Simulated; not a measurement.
Unnamed-code run on MnIr (P4mm, 2 atoms in the cell): self-consistent single point.

Method of the run: PBEsol, default PAW files made with PBE (plane waves; the unnamed code).

```
CELL_PARAMETERS angstrom
      2.65496     0.00000     0.00000
      0.00000     2.65496     0.00000
      0.00000     0.00000     3.65346
ATOMIC_POSITIONS crystal
  Mn 0.50000 0.50000 0.51369
  Ir 0.00000 0.00000 0.00000
```
Moments meant for the start (each program seeds them in its own way; μB, in the order of the atoms Mn Ir): 4.0 0.0.

Reference input (self-consistent single point, DFT, PBEsol, plane waves, default PAW files made with PBE): basis.ecutwfc = 420 eV; kpoints.mp_grid.grid = 10 10 8; hamiltonian.xc = pbesol; hamiltonian.pseudopotentials = {kind: paw} (the program's default PAW files); magnetization.spin_polarized = true; scf.occupations.method = fermi_dirac; scf.occupations.width = 0.1 eV. This run's input differs from it in these lines:

Unnamed-code input:
```diff
@@ -10,3 +10,3 @@
 basis:
-  ecutwfc: 420.0 eV
+  ecutwfc: 250.0 eV
 kpoints:
```

Output, abridged:

```
SCF iter   1: F=—  HF=-15667.251211 eV  |F-HF|=—  |Δ(HF+E_count)|=         —  Δρ=2.35e-1 (↑2.35e-1 ↓1.21e-1)  dr2=3.50e0  dr2_m=7.18e0  M=1.257 μB ∫|m|=1.553 μB  β_m=0.30  ethr=3.10e-3  ⟨swp⟩=4.3  Hψ=16487  notcnv=0
Mixer restart at iter 1: flushing history
all-band conjugate gradients solve this SCF's bands
preconditioner: auto → none
   [... lines left out ...]
SCF iter  12: F=—  HF=-15664.976456 eV  |F-HF|=—  |Δ(HF+E_count)|=   1.15e-8  Δρ=3.73e-6 (↑1.37e-6 ↓3.73e-6)  dr2=3.45e-9  dr2_m=1.46e-9  M=1.233 μB ∫|m|=1.527 μB  β_m=0.92  ethr=7.20e-11  ⟨swp⟩=2.0  Hψ=6405  notcnv=0
SCF iter  13: F=-15664.976456 eV  HF=-15664.976456 eV  |F-HF|=1.93e-8  |Δ(HF+E_count)|=   2.36e-9  Δρ=4.24e-6 (↑4.22e-6 ↓4.24e-6)  dr2=2.09e-8  dr2_m=6.06e-11  M=1.233 μB ∫|m|=1.527 μB  ethr=1.08e-11  ⟨swp⟩=1.0  Hψ=11968  notcnv=0
SCF 1 converged in 13 iterations: F = -15664.976456 eV  dr2 = 2.09e-8
Magnetization: 1.2335 μB (16.6167 up, 15.3833 down)
Absolute magnetization: 1.5298 μB (∫|ρ↑−ρ↓|, with the PAW one-centre terms)
Spin contamination: 0.0870 ħ² per cell (⟨S²⟩ above its minimum at these occupations)
Per-site moments (μB) at R_I (Å): [(1.338788146122679, 1.0662281446651722), (-0.10986950094278602, 1.0662281446651722)]
Free energy (F): -15664.976456 eV
Internal energy: -15664.908813 eV  (E = F + TS)
E sigma→0 (E₀):  -15664.942635 eV
Entropy (-TS):   -0.067643 eV (-33.821 meV/atom)
Fermi energy:    22.286217 eV
--- Forces (eV/Å), atoms counted from 1 ---
  atom   1  Mn    -0.00000000     0.00000000    -0.42367865
  atom   2  Ir     0.00000000     0.00000000     0.42367261
--- Stress (GPa, compression-positive) ---
        4.879944       0.000000      -0.000000
        0.000000       4.879944       0.000000
       -0.000000       0.000000       5.950487
  P = ⅓ Tr σ = 5.2368 GPa (52.368 kbar)
  The stress holds the Pulay correction. Without it, at fixed plane waves, as pw.x and ABINIT print it: P = -131.0216 GPa
```

The run converged in 13 iterations. Against the reference run the free energy goes up by 1.56 eV/atom, the pressure goes from -9.60 to 5.24 GPa, the largest force goes from 0.291 to 0.424 eV/Å and the size of the net moment moves little (0.60 to 0.62 μB/atom).

The starting cell comes from a database of computed structures (which also holds hypothetical and non-ambient phases and stackings), without a prior relaxation at this level. Its lattice was rescaled by up to half a per cent. One atom was moved a little off its site on purpose. With one Mn atom in the cell, all Mn moments are forced to be parallel (the small induced moment on Ir points the other way). Real MnIr of this ordered tetragonal structure is an antiferromagnet, so the net moment here isn't that of its ground state. The unnamed code's pressure includes its estimate of the finite-basis (Pulay) stress. Without the estimate this run gives -131.02 GPa. The cutoff lies below the one recommended for these files.
